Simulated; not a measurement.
Cubic perovskite KMgF3, treated with PBE (PAW).

Input file:

Input:
```yaml
crystal:
  lattice:
    - [4.1078212476, 0.0, 0.0]
    - [0.0, 4.1078212476, 0.0]
    - [0.0, 0.0, 4.1078212476]
  atoms:
    - { symbol: K, position: [0.0, 0.0, 0.0] }
    - { symbol: Mg, position: [0.5, 0.5, 0.5] }
    - { symbol: F, position: [0.5, 0.0, 0.5] }
    - { symbol: F, position: [0.0, 0.5, 0.5] }
    - { symbol: F, position: [0.5, 0.5, 0.0] }
basis:
  ecutwfc: 520
  ecutrho_ratio: 4
  xc_grid: 2
kpoints:
  mp_grid: { grid: [8, 8, 8] }
hamiltonian:
  xc: pbe
  dispersion: none
  pseudopotentials: { kind: paw }
scf:
  occupations: { method: fermi_dirac, width: 0.01 }
  convergence: { dr2_threshold: 0.0000000005 }
output:
  forces: true
  stress: true
  eigenvalues: true
```

Excerpt of the program's output:

```
Crystal: 5 atoms, lattice volume = 69.316 Å³
Basis set: ecut = 520 eV, 1863 PW (Γ), exchange–correlation on 64×64×64 points (8 copies of the dense FFT grid, shifted against one another)
Bands: 25, of which v1, the nominal top of the filled ones, is band 20 counted from 1 (19 counted from 0)
Symmetry: 48 space group operations
Space group: Pm-3m (ITA 221), of the structure as read, at distance tolerance 4.1e-5 Å
k-points: 35 of 512
Functional: x = pbe(κ = 0.804, μ = 0.2195149727645171), c = pbe(β = 0.06672455060314922)
SCF iter   1: F=—  HF=-5894.729097 eV  |F-HF|=—  |Δ(HF+E_count)|=         —  Δρ=8.38e-4  dr2=8.75e-5
SCF iter   2: F=—  HF=-5894.728927 eV  |F-HF|=—  |Δ(HF+E_count)|=   1.70e-4  Δρ=4.97e-4  dr2=7.29e-5
  ...
SCF iter   7: F=—  HF=-5894.729023 eV  |F-HF|=—  |Δ(HF+E_count)|=  5.49e-10  Δρ=2.07e-6  dr2=1.93e-9
SCF iter   8: F=-5894.729023 eV  HF=-5894.729023 eV  |F-HF|=2.16e-10  |Δ(HF+E_count)|=  6.82e-10  Δρ=7.13e-7  dr2=2.15e-10
SCF 1 converged in 8 iterations: F = -5894.729023 eV  dr2 = 2.15e-10
SCF converged after 8 iterations
Free energy (F): -5894.729023 eV
Internal energy: -5894.729023 eV  (E = F + TS)
E sigma→0 (E₀):  -5894.729023 eV
Fermi energy:    5.391211 eV
--- Forces (eV/Å), atoms counted from 1 ---
  atom   1  K     -0.00000000     0.00000000     0.00000000
  atom   2  Mg     0.00000000     0.00000000     0.00000000
  atom   3  F      0.00000000    -0.00000000     0.00000000
  atom   4  F      0.00000000     0.00000000     0.00000000
  atom   5  F      0.00000000    -0.00000000     0.00000000
--- Stress (GPa, compression-positive) ---
       -2.378252      -0.000000       0.000000
        0.000000      -2.378252       0.000000
        0.000000       0.000000      -2.378252
  P = ⅓ Tr σ = -2.3783 GPa (-23.783 kbar)
```

The cell is one volume of an energy–volume scan, off the minimum.

Note: this is a single point with nothing relaxed. The forces vanish by symmetry, so they don't show whether the cubic cell is stable against distortion.
